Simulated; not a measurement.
System: interstitial Li in LiTaO3 (R3c) (charge state +1). Calculation: PBE, PAW (plane waves to 420 eV).

120-site cell at the relaxed PBE lattice, the Γ point alone, smearing 0.01 eV, spin-restricted, no finite-size correction. No zero-point or tunnelling terms. Spin-orbit coupling is left out. The charge state is imposed; whether it is stable for some Fermi level was not computed. Sites that were not tried may lie lower.

Barriers: single points on a 2×2×2 k-point mesh shifted by half a step along c at the bands' geometries.

Relaxed starting cell (atoms counted from 1):

```
CELL_PARAMETERS angstrom
     10.38265     0.00000     0.00000
     -5.19132     8.99164     0.00000
      0.00000     0.00000    13.92166
ATOMIC_POSITIONS crystal
  Li 0.66853 0.83427 0.33395
  Li 0.00176 0.50087 0.28038
  Li 0.50088 0.00000 0.27934
  Li 0.50269 0.50091 0.27945
  Li 0.33508 0.16758 0.11633
  Li 0.33224 0.66640 0.11490
  Li 0.83673 0.17041 0.11491
  Li 0.83622 0.66593 0.11494
  Ta 0.33511 0.16758 0.33406
  Ta 0.33461 0.66779 0.33288
  Ta 0.83580 0.16803 0.33286
  Ta 0.83487 0.66685 0.33288
  Ta 0.16944 0.33378 0.16685
  Ta 0.16890 0.83568 0.16687
  Ta 0.66695 0.33323 0.16687
  Ta 0.66839 0.83421 0.15339
  O  0.19345 0.18678 0.23488
  O  0.19648 0.68907 0.23427
  O  0.69213 0.18749 0.23551
  O  0.69383 0.69408 0.23554
  O  0.49596 0.30924 0.23489
  O  0.50285 0.80884 0.23553
  O  0.99525 0.30618 0.23428
  O  0.99801 0.81053 0.23554
  O  0.31589 0.00669 0.23489
  O  0.31515 0.50466 0.23550
  O  0.80859 0.99980 0.23556
  O  0.81355 0.50743 0.23427
  O  0.02648 0.17126 0.06815
  O  0.02725 0.67278 0.06911
  O  0.52623 0.17313 0.06780
  O  0.52292 0.67149 0.06519
  O  0.32953 0.35317 0.06779
  O  0.33138 0.85528 0.06814
  O  0.82988 0.35453 0.06911
  O  0.83120 0.85150 0.06525
  O  0.14812 0.47540 0.06910
  O  0.14948 0.97642 0.06780
  O  0.64736 0.47616 0.06816
  O  0.65115 0.97976 0.06525
  Li 0.33509 0.16757 0.61395
  Li 0.33525 0.66820 0.61522
  Li 0.83550 0.16736 0.61528
  Li 0.83449 0.66710 0.61520
  Li 0.16857 0.33407 0.44835
  Li 0.16856 0.83454 0.44838
  Li 0.66815 0.33407 0.44842
  Li 0.66842 0.83427 0.48343
  Ta 0.16788 0.33494 0.66633
  Ta 0.16774 0.83300 0.66634
  Ta 0.66963 0.33476 0.66636
  Ta 0.66842 0.83425 0.67286
  Ta 0.00127 0.00090 0.50001
  Ta 0.00174 0.50087 0.49985
  Ta 0.50176 0.00044 0.50001
  Ta 0.50224 0.50137 0.50001
  O  0.02656 0.35419 0.56761
  O  0.02619 0.85341 0.56679
  O  0.52728 0.35568 0.56782
  O  0.52829 0.85573 0.57068
  O  0.32983 0.47646 0.56681
  O  0.33099 0.97536 0.56780
  O  0.83023 0.47605 0.56759
  O  0.83005 0.97436 0.57069
  O  0.14698 0.17165 0.56779
  O  0.14841 0.67240 0.56761
  O  0.64923 0.17282 0.56683
  O  0.64692 0.67262 0.57068
  O  0.36079 0.34064 0.40117
  O  0.36010 0.83908 0.40126
  O  0.85903 0.33819 0.40120
  O  0.84932 0.83790 0.40070
  O  0.16204 0.02022 0.40118
  O  0.16448 0.52085 0.40121
  O  0.66476 0.01147 0.40069
  O  0.66356 0.52103 0.40126
  O  0.48246 0.14187 0.40119
  O  0.49120 0.65328 0.40067
  O  0.98162 0.14254 0.40124
  O  0.98181 0.64365 0.40121
  Li 0.16847 0.33507 0.94836
  Li 0.16758 0.83344 0.94841
  Li 0.66921 0.33420 0.94834
  Li 0.66836 0.83417 0.93694
  Li 0.00233 0.00198 0.78064
  Li 0.00177 0.50093 0.78153
  Li 0.50067 0.00043 0.78064
  Li 0.50222 0.50030 0.78061
  Ta 0.00519 0.00317 0.99816
  Ta 0.00174 0.50091 0.00130
  Ta 0.49946 0.00206 0.99814
  Ta 0.50060 0.49743 0.99814
  Ta 0.33504 0.16755 0.83080
  Ta 0.33286 0.66650 0.83435
  Ta 0.83625 0.16979 0.83436
  Ta 0.83616 0.66644 0.83434
  O  0.36032 0.02129 0.90036
  O  0.35778 0.51945 0.90142
  O  0.86092 0.02144 0.90085
  O  0.85959 0.51948 0.90227
  O  0.16354 0.14233 0.90037
  O  0.16246 0.64305 0.90225
  O  0.66426 0.14487 0.90142
  O  0.66312 0.64170 0.90084
  O  0.48136 0.33910 0.90036
  O  0.48117 0.83954 0.90085
  O  0.98320 0.34018 0.90227
  O  0.98322 0.83842 0.90141
  O  0.19326 0.00589 0.73373
  O  0.19313 0.50626 0.73450
  O  0.69181 0.00601 0.73732
  O  0.69441 0.50596 0.73445
  O  0.49677 0.18742 0.73373
  O  0.49668 0.68590 0.73733
  O  0.99670 0.18851 0.73446
  O  0.99639 0.68695 0.73451
  O  0.31523 0.30941 0.73373
  O  0.31414 0.80823 0.73445
  O  0.81572 0.30953 0.73451
  O  0.81677 0.81086 0.73733
  Li 0.00184 0.00185 0.27934
```
Cell charge +1.

End state 1 differs by these moves (Å; atoms that move under 0.08 Å are left out):

| atom | element | Δx | Δy | Δz |
|---|---|---|---|---|
| 1 | Li | 2.59 | 1.49 | -0.76 |
| 14 | Ta | 0.00 | -0.01 | -0.19 |
| 16 | Ta | 0.00 | 0.01 | 0.19 |
| 46 | Li | 0.00 | 0.00 | 0.49 |
| 48 | Li | 0.00 | 0.00 | -0.49 |
| 50 | Ta | 0.00 | 0.01 | 0.09 |
| 52 | Ta | 0.00 | -0.01 | -0.09 |
| 70 | O | -0.11 | -0.01 | -0.01 |
| 72 | O | 0.11 | 0.01 | 0.01 |
| 73 | O | 0.07 | -0.08 | -0.01 |
| 75 | O | -0.07 | 0.08 | 0.01 |
| 78 | O | -0.05 | -0.09 | 0.01 |
| 80 | O | 0.05 | 0.09 | -0.01 |
| 82 | Li | 0.01 | 0.01 | -0.16 |
| 84 | Li | 0.00 | -0.01 | 0.16 |
| 121 | Li | 2.60 | -1.51 | 0.76 |

Problem. What forward and backward barriers to end state 1 does PBE, PAW give?

Solution. forward 1.06 eV, backward 1.06 eV; at the saddle point atom 121 has neighbours Li at 2.01; O at 1.76, O at 1.84, O at 1.85, O at 1.96 Å. The saddle point's order was not checked.
